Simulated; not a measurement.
Take an 8-atom supercell of PbS in the rock salt structure (space group Fm-3m, No. 225; a = 6.0089 Å) at its relaxed geometry as the base.

Method: DFT with PBE, PAW potentials and a 420 eV plane-wave cutoff, no SOC.

Before the change:

Pressure: 0.1 GPa

Modification: a neutral Pb vacancy, atoms relaxed at fixed cell, starting from a slightly rattled geometry.

**Question.** Predict the new largest displacement of a host atom from its site in the perfect cell and pressure.

**Answer.** The largest displacement of a host atom from its site in the perfect cell is 0.21 Å; the pressure shrinks by 2.5 GPa, from 0.1 GPa to -2.4 GPa.

Other magnetic states of the defect cell were not ruled out. The cell is small, so the values are those of an ordered compound at a high defect concentration; dilute-limit values will differ. A case with no gap was solved on a k-mesh chosen for an insulator, which is coarse for it. The defect cell is spin-polarised and ends with 1.2 μB, a fractional moment that hangs on the mesh and smearing.
